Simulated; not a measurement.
Time series of an NVE run of AlSb (zinc blende), cell Al32Sb32, started from the crystal [in the run: it stayed crystalline; density 4.01 g/cm³, volume +6 % from the start crystal's]. Level of theory: PBE (plane waves, PAW). Free energies are counted from the first row's. On the run's last frame a denser k-mesh moved the forces by 0.033 eV/Å rms, the static pressure by -0.18 GPa and the free energy by -71 meV/atom, which is about how far such values are converged.

| t (fs) | F − F0 (eV) | E_kin (eV) | P (GPa) | gap at the supercell's Γ (eV) |
|---|---|---|---|---|
| 0.0 | 0.000 | 8.161 | -0.03 | 0.61 |
| 144.0 | 0.628 | 7.535 | 0.19 | 0.69 |
| 288.0 | -0.293 | 8.454 | -0.04 | 0.69 |
| 432.0 | 0.487 | 7.676 | 0.16 | 0.55 |
| 576.0 | 0.250 | 7.913 | -0.04 | 0.59 |
| 720.0 | 0.768 | 7.396 | 0.19 | 0.58 |
| 864.0 | 0.370 | 7.793 | 0.18 | 0.76 |
| 1008.0 | 0.641 | 7.523 | 0.10 | 0.68 |
| 1152.0 | 0.472 | 7.692 | 0.08 | 0.60 |
| 1296.0 | -0.224 | 8.386 | 0.06 | 0.65 |
| 1440.0 | 0.767 | 7.396 | 0.10 | 0.56 |
| 1584.0 | 0.910 | 7.254 | 0.16 | 0.63 |
| 1728.0 | 0.009 | 8.153 | 0.11 | 0.66 |
| 1872.0 | -0.245 | 8.406 | 0.11 | 0.67 |
| 2016.0 | 0.553 | 7.609 | 0.06 | 0.53 |
| 2160.0 | 0.054 | 8.109 | 0.09 | 0.61 |
| 2304.0 | 0.679 | 7.484 | -0.01 | 0.65 |
| 2448.0 | 0.693 | 7.471 | 0.19 | 0.69 |
| 2592.0 | 0.680 | 7.481 | -0.09 | 0.69 |
| 2736.0 | 0.105 | 8.059 | 0.20 | 0.72 |
| 2880.0 | 0.887 | 7.276 | 0.06 | 0.53 |
| 3024.0 | 0.265 | 7.898 | 0.15 | 0.70 |
| 3168.0 | -0.461 | 8.622 | 0.00 | 0.71 |
| 3312.0 | 0.380 | 7.784 | 0.07 | 0.67 |
| 3456.0 | 0.794 | 7.371 | 0.24 | 0.71 |
| 3600.0 | 0.851 | 7.314 | 0.17 | 0.74 |
| 3744.0 | 0.147 | 8.016 | 0.06 | 0.59 |
| 3888.0 | 0.147 | 8.014 | 0.00 | 0.68 |
| 4032.0 | 1.500 | 6.665 | 0.19 | 0.65 |
| 4176.0 | 0.668 | 7.495 | 0.17 | 0.69 |
| 4320.0 | -0.197 | 8.358 | 0.13 | 0.69 |
| 4464.0 | 0.533 | 7.630 | 0.14 | 0.70 |
| 4608.0 | 0.606 | 7.557 | 0.30 | 0.64 |
| 4752.0 | 0.845 | 7.317 | 0.03 | 0.64 |
| 4896.0 | 0.941 | 7.224 | 0.18 | 0.75 |
| 5040.0 | 0.905 | 7.259 | 0.03 | 0.65 |
| 5184.0 | 0.326 | 7.836 | 0.11 | 0.77 |
| 5328.0 | 1.681 | 6.484 | 0.17 | 0.64 |
| 5472.0 | 0.695 | 7.470 | 0.41 | 0.69 |
| 5616.0 | 0.621 | 7.542 | 0.03 | 0.63 |
| 5760.0 | -0.371 | 8.534 | 0.23 | 0.75 |
| 5904.0 | 0.940 | 7.225 | 0.18 | 0.65 |
| 6048.0 | 0.574 | 7.589 | 0.20 | 0.67 |
| 6192.0 | 1.105 | 7.059 | 0.06 | 0.63 |
| 6336.0 | 0.712 | 7.451 | 0.21 | 0.65 |
| 6480.0 | -0.481 | 8.643 | 0.03 | 0.74 |
| 6624.0 | 0.317 | 7.846 | 0.11 | 0.52 |
| 6768.0 | 1.225 | 6.940 | 0.28 | 0.57 |
| 6912.0 | 0.808 | 7.356 | 0.33 | 0.68 |
| 7056.0 | 1.097 | 7.066 | 0.09 | 0.63 |
| 7200.0 | 1.748 | 6.419 | 0.38 | 0.62 |

Problem. Estimate the mean temperature and pressure of the run and judge its energy conservation.

Solution. With 3N − 3 = 189 degrees of freedom, T = 2⟨E_kin⟩/((3N − 3)k_B) = 944 ± 2 K over all steps; mean pressure 0.11 ± 0.01 GPa; F + E_kin drifts by 0.00 meV/atom per ps, negligible against the kinetic energy. The gap at the supercell's Γ point averages 0.65 eV. The run sampled only this k-point, and its gap isn't converged: on the last frame the denser k-mesh gives 0.95 eV.
